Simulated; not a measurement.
A calculation on GaSe (R3m, No. 160; start mp-11342; the layered γ polytype) returned lattice constant a 3.762 Å, lattice parameter c 23.566 Å, equilibrium volume per atom 24.07 Å³/atom.

Which level of theory produced these numbers?
A) PBEsol
B) PBE-D3(BJ)
C) PBE
D) PBE-D4

D, PBE-D4

The others give: PBE-D3(BJ) 3.772 Å, 23.816 Å, 24.46 Å³/atom; PBE 3.815 Å, 27.264 Å, 28.64 Å³/atom; PBEsol 3.747 Å, 24.519 Å, 24.85 Å³/atom.

Unless a cell is named, each level is at its own relaxed cell (PBE 28.64, PBE-D3(BJ) 24.46, PBE-D4 24.07, PBEsol 24.85 Å³/atom).

Caveats: the relaxation could not lower the start's symmetry, so the cell can be a saddle point above a distorted one (PBE-D3(BJ), PBE, PBEsol, PBE-D4). The program's density-functional and Hartree–Fock values are scalar-relativistic unless marked +SOC, with PAW data made under PBE.

A start named mp-… is a Materials Project structure.
